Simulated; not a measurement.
The reference is Pd in the fcc (Cu type) structure (space group Fm-3m, No. 225; a = 3.945 Å; relaxed with 0.1 eV smearing). Axes: x, y, z lie along the cube axes.

Calculations: PBE (plane waves to 420 eV, PAW, without spin-orbit coupling).

Before the change:

```
Item                             Value
-----------------------------  -------
Shortest interatomic distance  2.790 Å
```

Now apply this change: the cell is compressed by 2.50 % along z with no lateral relaxation; the atoms relax in the strained cell.

Q: Estimate the effect on the energy relative to the base.

A: The energy grows by 6.4 meV/atom.

Q: Predict the new shortest interatomic distance.

A: The shortest interatomic distance shrinks by 0.035 Å (2.790 Å → 2.755 Å).

Q: Predict the new stress.

A: The stress (xx, yy, zz, yz, xz, xy; compression positive) comes out as (4.1, 4.1, 5.5, 0.0, 0.0, 0.0) GPa.

Stability against distortions was not tested. All final runs are without spin polarisation.

The program is a first-principles code.
